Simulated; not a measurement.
**GaN: response to strain**

Consider GaN in the wurtzite structure (space group P6_3mc, No. 186; a = 3.183 Å, c = 5.184 Å).

Strains are applied to the cell and any free atomic positions relax.

Calculations: r2SCAN, no spin-orbit coupling.

Candidates:
(a) isotropic strain +4.11 %
(b) isotropic strain +0.86 %
(c) isotropic strain +3.74 %

Notes on the quantities. energy relative to the base: free energy F.

**Question.** Order them by energy relative to the base, highest first.

**Answer.** (a) isotropic strain +4.11 % (+93 meV/atom), (c) isotropic strain +3.74 % (+78 meV/atom), (b) isotropic strain +0.86 % (+4.5 meV/atom)

No phonon test of stability was made.
